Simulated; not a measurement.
Sb_Si in alpha quartz (start: the Si site; 243-site cell, Γ-point sampling). All values below come from PBE, PAW (plane waves to 420 eV). Total energies of the localised charge states, counted from that of charge +1, and their image corrections (point charge with alignment); the host's valence-band maximum lies at 1.990 eV on the cells' energy zero and its gap is 5.68 eV.

```csv
charge,moment (μB),E − E(first) (eV),correction (eV)
+1,not spin-polarised,0.000,0.360
0,1.0,4.458,0.000
−1,not spin-polarised,9.111,0.209
```

Derive the transition levels above the valence-band maximum and say which of them are thermodynamic.

A level is the Fermi energy at which two charges have equal formation energy: ε(q/q′) = [E(q′) + corr(q′) − E(q) − corr(q)] / (q − q′) − E_VBM.
ε(+1/0) = [(4.458 + 0.000) − (0.000 + 0.360)] / 1 − 1.990 = 2.11 eV
ε(0/−1) = [(9.111 + 0.209) − (4.458 + 0.000)] / 1 − 1.990 = 2.87 eV
Thermodynamic levels at least 0.1 eV inside the gap: (+1/0) at 2.11 eV; (0/−1) at 2.87 eV. They hold to tenths of an eV in this cell. Charges with a result: +1, 0, −1. Others weren't obtained, and one of them could lie lower, also by skipping a charge. Flagged in the runs: a host whose relaxation on this sampling wasn't shown to rest, a strain field that reaches the edge of the cell, zone-centre sampling.
